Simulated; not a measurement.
# (Hf,La)(O,F)O: HfLaFO3

A 24-atom cell of (Hf,La)(O,F)O started in the baddeleyite structure, site fractions Hf 0.500, La 0.500, O 0.500, F 0.500, short-range order -0.43 among the nearest mixed sites of the first mixed sublattice (0 is random, a negative value favours unlike neighbours), space group P1 at the end.

Methods: PBE (plane waves to 420 eV, PAW); PBE with spin-orbit coupling (plane waves to 420 eV, PAW); HSE06 (plane waves to 420 eV, PAW). Geometries and values that name no level are of the first. Values not marked SOC have no spin–orbit coupling; PBE gaps are too small against experiment. Its k-point mesh 4×4×4, Fermi–Dirac width 0.01 eV. HSE06 ran on meshes of its own (3×3×3); its edges and gaps are taken over the mesh and over extra points off it, mostly where PBE has its edges.

- volume per atom: 14.62 Å³
- Hf–O bonds (within 1.22 times the sum of covalent radii): 2.133 Å on average, from 2.014 to 2.302 (22)
- La–O bonds (within 1.22 times the sum of covalent radii): 2.479 Å on average, from 2.224 to 2.959 (22)
- F–La bonds (within 1.22 times the sum of covalent radii): 2.696 Å on average, from 2.479 to 3.150 (10)
- F–Hf bonds (within 1.22 times the sum of covalent radii): 2.263 Å on average, from 2.215 to 2.311 (4)
- check of the structure type: not passed: over a tenth of the atoms count other neighbours than the ideal type within 1.2 times their shortest bond (scaled by covalent radii), so no mixing enthalpy is given
- PBE gap over the mesh and listed points off it: 4.59 eV
- HSE06 gap (3×3×3 mesh): 6.27 eV
- PBE+SOC gap over the mesh and listed points off it: 4.58 eV

```xyz
24
Lattice="4.7689 0.3231 5.4238 -5.3580 4.9004 -0.0043 -6.4395 -5.9713 0.2560" Properties=species:S:1:pos:R:3 pbc="T T T"
Hf    -4.4649     2.2267     3.7768
Hf    -5.0057    -3.2091     3.9070
La    -1.6565     2.1098     1.4678
La    -2.1973    -3.3261     1.5980
Hf     3.2110    -0.1464     4.2363
Hf    -2.6877    -0.6818     4.3622
La    -4.4879    -0.3829     1.0369
La   -10.3866    -0.9184     1.1627
O      1.8905    -1.4656     5.2694
O     -4.0082    -2.0011     5.3952
O     -3.0473     0.9745    -0.3250
O     -8.9460     0.4390    -0.1991
O     -3.0089     0.7010     2.8553
O     -3.5497    -4.7349     2.9855
O     -3.1792     3.5451     2.7333
O     -3.7200    -1.8907     2.8635
O     -5.4061     1.4817     2.1591
O     -5.9469    -3.9542     2.2892
O     -0.3163     3.8282     4.0800
O     -0.8571    -1.6076     4.2102
F     -6.8830    -1.0064     1.1767
F     -0.9842    -0.4709     1.0509
F     -7.3017     0.4901     5.0704
F     -1.4029     1.0256     4.9445
```
